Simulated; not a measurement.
A self-consistent single point of a (100) slab of YN (cut from a parent of space group no. 225; 8 atoms in the cell) with the program.

Method of the run: PBE, PAW files (plane waves).

The change in words: vacuum of 6 angstrom (first run: 14 Å); efield.axis: default → 3; efield.dipole_correction: default → true. Reference geometry:
```
CELL_PARAMETERS angstrom
      3.43343     0.00000     0.00000
     -3.43343     3.43343     0.00000
      0.00000     0.00000    21.28339
ATOMIC_POSITIONS crystal
  N  0.00000 0.00000 0.32889
  N  0.00000 0.50000 0.44296
  N  0.00000 0.00000 0.55703
  N  0.00000 0.50000 0.67110
  Y  0.00000 0.00000 0.44296
  Y  0.00000 0.50000 0.32889
  Y  0.00000 0.00000 0.67110
  Y  0.00000 0.50000 0.55703
```

Reference input (self-consistent single point, DFT, PBE, plane waves, PAW files): basis.ecutwfc = 420 eV; kpoints.mp_grid.grid = 9 9 1; hamiltonian.xc = pbe; hamiltonian.pseudopotentials = {kind: paw} (the program's default PAW files); scf.occupations.method = fermi_dirac; scf.occupations.width = 0.01 eV. This run's input differs from it in these lines:

Input:
```diff
@@ -4,12 +4,12 @@
     - [-3.433428, 3.433428, 0.000000]
-    - [0.000000, 0.000000, 21.283392]
+    - [0.000000, 0.000000, 13.283390]
   atoms:
-    - { symbol: N, position_ang: [0.000000, 0.000000, 7.000001] }
-    - { symbol: N, position_ang: [-1.716714, 1.716714, 9.427798] }
-    - { symbol: N, position_ang: [0.000000, 0.000000, 11.855594] }
-    - { symbol: N, position_ang: [-1.716714, 1.716714, 14.283391] }
-    - { symbol: Y, position_ang: [0.000000, 0.000000, 9.427798] }
-    - { symbol: Y, position_ang: [-1.716714, 1.716714, 7.000001] }
-    - { symbol: Y, position_ang: [0.000000, 0.000000, 14.283391] }
-    - { symbol: Y, position_ang: [-1.716714, 1.716714, 11.855594] }
+    - { symbol: N, position_ang: [0.000000, 0.000000, 3.000000] }
+    - { symbol: N, position_ang: [-1.716714, 1.716714, 5.427792] }
+    - { symbol: N, position_ang: [0.000000, 0.000000, 7.855598] }
+    - { symbol: N, position_ang: [-1.716714, 1.716714, 10.283390] }
+    - { symbol: Y, position_ang: [0.000000, 0.000000, 5.427792] }
+    - { symbol: Y, position_ang: [-1.716714, 1.716714, 3.000000] }
+    - { symbol: Y, position_ang: [0.000000, 0.000000, 10.283390] }
+    - { symbol: Y, position_ang: [-1.716714, 1.716714, 7.855598] }
 basis:
@@ -21,2 +21,5 @@
   pseudopotentials: { paw: { folder: ./paw }, kind: paw }
+efield:
+  axis: 3
+  dipole_correction: true
 scf:
@@ -26,3 +29,2 @@
   eigenvalues: true
-  stress: true
```

Log, with long lists cut:

```
SCF iter   1: F=—  HF=-16955.317825 eV  |F-HF|=—  |Δ(HF+E_count)|=         —  Δρ=1.39e-1  dr2=4.87e1  ethr=3.10e-3  p=0.000 e·Å  D=2.43e-14 V/Å  ΔV_dip=-0.00 eV  dr2_dipole=4.24e-9  V_vac-E_F(+/−)=8.18/8.74 eV  ⟨swp⟩=7.1  Hψ=2592  notcnv=0
all-band conjugate gradients solve this SCF's bands
efield: sawtooth ramp at fractional position 0.9500 (placed from the atoms, in the widest stretch of the axis that holds none …
   [... lines left out ...]
WARN: efield: at this solve's end the planar-averaged density reaches 4.20e-2 e/Å³ inside the ramp window [0.8747, 0.1253] (bound 1e-5 e/Å³) …
SCF 1 converged in 13 iterations: F = -16942.918879 eV  dr2 = 8.25e-8
Free energy (F): -16942.918879 eV
Internal energy: -16942.918879 eV  (E = F + TS)
E sigma→0 (E₀):  -16942.918879 eV
Entropy (-TS):   -0.000000 eV (-0.000 meV/atom)
Fermi energy:    8.429255 eV
Dipole field:    D = 0.000049 V/Å  (p = 0.000042 e·Å, saw-weighted, corrected)
Work function:   Φ+ = withheld (plateau slope 3.7e0 eV/Å)   Φ− = withheld (plateau slope 2.5e0 eV/Å)
Levels:          The Fermi level and band energies are counted from a zero that moves with the ramp; work functions are not
Vacuum region:   at the solve's end the planar-averaged density reaches 4.20e-2 e/Å³ inside the ramp window [0.8747, 0.1253] (bound 1e-5 e/Å³)
--- Forces (eV/Å), atoms counted from 1 ---
  atom   1  N     -0.00000000     0.00000000     0.37912194
  atom   2  N     -0.00000000    -0.00000000    -0.36358815
  atom   3  N     -0.00000000     0.00000000     0.36345847
  atom   4  N     -0.00000000     0.00000000    -0.37917773
  atom   5  Y     -0.00000000     0.00000000    -0.25432437
  atom   6  Y     -0.00000000     0.00000000    -0.07590947
  atom   7  Y      0.00000000     0.00000000     0.07590823
  atom   8  Y     -0.00000000     0.00000000     0.25440513
```

The run converged in 13 iterations. Against the reference run the free energy rises by 1.9 meV/atom, the largest force goes from 0.423 to 0.379 eV/Å and the gap on the mesh hardly changes (0.197 to 0.202 eV).

The starting cell has typed, rounded lattice constants, without a prior relaxation at this level. The slab is cut from that crystal, and its faces are unrelaxed. Its lattice was rescaled by up to half a per cent. Spin polarisation is off, though cut faces can carry moments; a gap of a slab can lie between surface states.
